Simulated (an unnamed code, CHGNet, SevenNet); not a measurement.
**GaSe (P-6m2, No. 187): properties by level of theory**

| level (code) | equilibrium lattice constant a (Å) | c axis length (Å) |
|---|---|---|
| CHGNet-r²SCAN | 3.780 | 15.970 |
| SevenNet-0 | (withheld) | (withheld) |
| PBE-D3(BJ) (unnamed code) | 3.772 | 15.867 |
| r²SCAN (unnamed code) | 3.773 | (withheld) |

### Question
Complete the blanks.

### Answer

- SevenNet-0, equilibrium lattice constant a (Å): 3.821
- SevenNet-0, c axis length (Å): 17.392
- r²SCAN (unnamed code), c axis length (Å): 16.663

The unnamed code's density-functional and Hartree–Fock values are scalar-relativistic unless marked +SOC, with PAW data made under PBE.

Computed values are for the static lattice.
